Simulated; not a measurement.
An input for (MgSe)6/(LiBr)6 rock salt (001) superlattice on MgSe:

Input:
```yaml
crystal:
  lattice:
    - [3.894534641, 0.0, 0.0]
    - [0.0, 3.894534641, 0.0]
    - [0.0, 0.0, 33.044413929]
  atoms:
    - { symbol: Mg, position: [0.0, 0.0, 0.0] }
    - { symbol: Se, position: [0.5, 0.5, 0.0] }
    - { symbol: Mg, position: [0.5, 0.5, 0.0833333] }
    - { symbol: Se, position: [0.0, 0.0, 0.0833333] }
    - { symbol: Mg, position: [0.0, 0.0, 0.1666667] }
    - { symbol: Se, position: [0.5, 0.5, 0.1666667] }
    - { symbol: Mg, position: [0.5, 0.5, 0.25] }
    - { symbol: Se, position: [0.0, 0.0, 0.25] }
    - { symbol: Mg, position: [0.0, 0.0, 0.3333333] }
    - { symbol: Se, position: [0.5, 0.5, 0.3333333] }
    - { symbol: Mg, position: [0.5, 0.5, 0.4166667] }
    - { symbol: Se, position: [0.0, 0.0, 0.4166667] }
    - { symbol: Li, position: [0.0, 0.0, 0.5] }
    - { symbol: Br, position: [0.5, 0.5, 0.5] }
    - { symbol: Li, position: [0.5, 0.5, 0.5833333] }
    - { symbol: Br, position: [0.0, 0.0, 0.5833333] }
    - { symbol: Li, position: [0.0, 0.0, 0.6666667] }
    - { symbol: Br, position: [0.5, 0.5, 0.6666667] }
    - { symbol: Li, position: [0.5, 0.5, 0.75] }
    - { symbol: Br, position: [0.0, 0.0, 0.75] }
    - { symbol: Li, position: [0.0, 0.0, 0.8333333] }
    - { symbol: Br, position: [0.5, 0.5, 0.8333333] }
    - { symbol: Li, position: [0.5, 0.5, 0.9166667] }
    - { symbol: Br, position: [0.0, 0.0, 0.9166667] }
basis:
  ecutwfc: 420
  ecutrho_ratio: 4
  xc_grid: 2
kpoints:
  mp_grid: { grid: [6, 6, 1] }
hamiltonian:
  xc: pbe
  dispersion: none
  pseudopotentials: { kind: paw }
scf:
  n_extra_bands: 17
  occupations: { method: fermi_dirac, width: 0.01 }
output:
  forces: true
  stress: true
  eigenstates:
    kpoints:
      - [0, 0, 0]
      - [0, 0, 0.5]
      - [0.5, 0.5, 0]
      - [0.5, 0, 0]
      - [0, 0.5, 0]
    e_range: [-4.0, 6.0]
    localisation: true
relax:
  f_tol: 0.02
  max_steps: 60
  cell: { fix: [a, b, angles], stress_tol: 0.08 }
```

Calculation: PBE (plane waves to 420 eV, PAW). Spin–orbit coupling is left out. Its k-point mesh 6×6×1, Fermi–Dirac width 0.01 eV.

**Question.** What does the end of the output print (band table and long remarks left out, numbers rounded to eight decimals)?

**Answer.** 
```
SCF converged after 6 iterations
Free energy (F): -62317.784501 eV
Harris-Foulkes:  -62317.784501 eV  (|F-HF|=5.82e-11)
Internal energy: -62317.784501 eV  (E = F + TS)
E sigma→0 (E₀):  -62317.784501 eV
Fermi energy:    6.429773 eV
--- Per-component energies (eV) ---
  E_band       = -5060.957304
  E_kinetic    = 2110.824034
  E_local      = -104219.435434  (includes V_loc(G=0)·N_el)
  E_nonlocal   = -2785.887611
  E_hartree    = 50183.566883
  E_xc         = -2461.997691
  E_vxc        = -1533.099315  (∫ρ·V_xc dr)
  E_paw        = -26827.705020  (= ΣΔE_a)
  E_vpaw       = 999.510897  (= ΣTr[D̂ρ^β])
  E_aug_tail   = -0.003599  (compensation charges beyond the density's cutoff)
  E_ewald      = 21682.853937
  E_smearing   = 0.000000  (= −TS)
  E_closure    = 0.000000  (closes the sum)
  Σ components = -62317.784501   (vs F -62317.784501, Δ=0.00e0)
--- Forces (eV/Å), atoms counted from 1 ---
  atom   1  Mg     0.00000000     0.00000000     0.00673536
  atom   2  Se     0.00000000     0.00000000     0.00117251
  atom   3  Mg     0.00000000     0.00000000    -0.00019367
  atom   4  Se     0.00000000     0.00000000    -0.00058172
  atom   5  Mg     0.00000000     0.00000000    -0.00202249
  atom   6  Se     0.00000000     0.00000000     0.00044381
  atom   7  Mg     0.00000000     0.00000000     0.00202249
  atom   8  Se     0.00000000     0.00000000    -0.00044381
  atom   9  Mg     0.00000000     0.00000000     0.00019367
  atom  10  Se     0.00000000     0.00000000     0.00058172
  atom  11  Mg     0.00000000     0.00000000    -0.00673536
  atom  12  Se     0.00000000     0.00000000    -0.00117251
  atom  13  Li     0.00000000     0.00000000     0.00253615
  atom  14  Br     0.00000000     0.00000000     0.00704204
  atom  15  Li     0.00000000     0.00000000    -0.00688033
  atom  16  Br     0.00000000     0.00000000     0.00085012
  atom  17  Li     0.00000000     0.00000000    -0.00210394
  atom  18  Br     0.00000000     0.00000000     0.00155149
  atom  19  Li     0.00000000     0.00000000     0.00210394
  atom  20  Br     0.00000000     0.00000000    -0.00155149
  atom  21  Li     0.00000000     0.00000000     0.00688033
  atom  22  Br     0.00000000     0.00000000    -0.00085012
  atom  23  Li     0.00000000     0.00000000    -0.00253615
  atom  24  Br     0.00000000     0.00000000    -0.00704204
  max |Σ_I F_I| component: 1.73e-18 eV/Å
--- Stress (GPa, compression-positive) ---
       -0.126846       0.000000       0.000000
        0.000000      -0.126846       0.000000
        0.000000       0.000000       0.003964
  P = ⅓ Tr σ = -0.0832 GPa (-0.832 kbar)
--- Relaxed structure (4 steps of the walk, 4 accepted, 1 SCFs on fresh bases) ---
  F+E_penalty+E_count = -62317.78450073 eV   max|allowed force component| = 7.042e-3 eV/Å   (the final SCF, on the basis selected at the relaxed cell)
  cell:  # Å, volume = 502.9601 Å³
    - [3.89453464, 0.0, 0.0]
    - [0.0, 3.89453464, 0.0]
    - [0.0, 0.0, 33.16059852]
  atoms:
    - { symbol: Mg, position: [0.0, 0.0, 0.00256618] }
    - { symbol: Se, position: [0.50000000, 0.50000000, 0.00013313] }
    - { symbol: Mg, position: [0.50000000, 0.50000000, 0.08285614] }
    - { symbol: Se, position: [0.0, 0.0, 0.08418403] }
    - { symbol: Mg, position: [0.0, 0.0, 0.16731560] }
    - { symbol: Se, position: [0.50000000, 0.50000000, 0.16655671] }
    - { symbol: Mg, position: [0.50000000, 0.50000000, 0.24935107] }
    - { symbol: Se, position: [0.0, 0.0, 0.25010996] }
    - { symbol: Mg, position: [0.0, 0.0, 0.33381053] }
    - { symbol: Se, position: [0.50000000, 0.50000000, 0.33248263] }
    - { symbol: Mg, position: [0.50000000, 0.50000000, 0.41410049] }
    - { symbol: Se, position: [0.0, 0.0, 0.41653354] }
    - { symbol: Li, position: [0.0, 0.0, 0.49698109] }
    - { symbol: Br, position: [0.50000000, 0.50000000, 0.50018462] }
    - { symbol: Li, position: [0.50000000, 0.50000000, 0.58497009] }
    - { symbol: Br, position: [0.0, 0.0, 0.58343672] }
    - { symbol: Li, position: [0.0, 0.0, 0.66616677] }
    - { symbol: Br, position: [0.50000000, 0.50000000, 0.66690048] }
    - { symbol: Li, position: [0.50000000, 0.50000000, 0.75049989] }
    - { symbol: Br, position: [0.0, 0.0, 0.74976619] }
    - { symbol: Li, position: [0.0, 0.0, 0.83169658] }
    - { symbol: Br, position: [0.50000000, 0.50000000, 0.83322995] }
    - { symbol: Li, position: [0.50000000, 0.50000000, 0.91968557] }
    - { symbol: Br, position: [0.0, 0.0, 0.91648204] }
```

Cost: about 3.0 core-minutes (a rough figure).
